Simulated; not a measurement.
W on the Ti site in rock-salt TiN (start: the Ti site; 64-site cell, 4×4×4 shifted sampling), N-rich (Δμ(Ti) = -3.43 eV, Δμ(W) = -0.34 eV, bounded by WN (P6_3/mmc); only phases computed here count, gases as isolated molecules at 0 K). Computed with PBE, PAW (plane waves to 420 eV). In charge state 0 (not spin-polarised) the formation energy is 0.30 eV. The crystal has 5.22 × 10^22 Ti sites per cm³.

**Question.** Estimate the equilibrium concentration at 900 K in the dilute limit, leaving out vibrational entropy and degeneracy.

**Answer.** kT = 0.0776 eV; c = N exp(−E_f / kT) = 5.22 × 10^22 × exp(−3.9) ≈ 1 × 10^21 cm^-3. An error of 0.2 eV in E_f moves this by a factor of 13.
